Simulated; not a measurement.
Reference: ZnTe (F-43m), r2SCAN with spin-orbit coupling, rigid bands (plane waves, PAW); axes and stresses refer to this cell.

```xyz
2
Lattice="0.0000 3.0574 3.0574 3.0574 0.0000 3.0574 3.0574 3.0574 0.0000" Properties=species:S:1:pos:R:3 pbc="T T T"
Zn     3.0574     3.0574     3.0574
Te     1.5287     1.5287     1.5287
```

- hole conductivity mass = 0.48 mₑ
- electron conductivity mass = 0.117 mₑ
- band gap = 1.52 eV

**Question.** Change: uniaxial stress along [111] of -1 GPa (compression positive). What happens to hole conductivity mass, electron conductivity mass, band gap?

**Answer.** hole conductivity mass shrinks to 0.43 mₑ; electron conductivity mass moves little, to 0.116 mₑ; band gap shrinks to 1.44 eV.

Masses are for dilute carriers at 300 K, harmonic means over directions unless an axis is named. Stresses and pressures are the targets of the relaxation.  The structure type is held under load, also where the real crystal would transform.
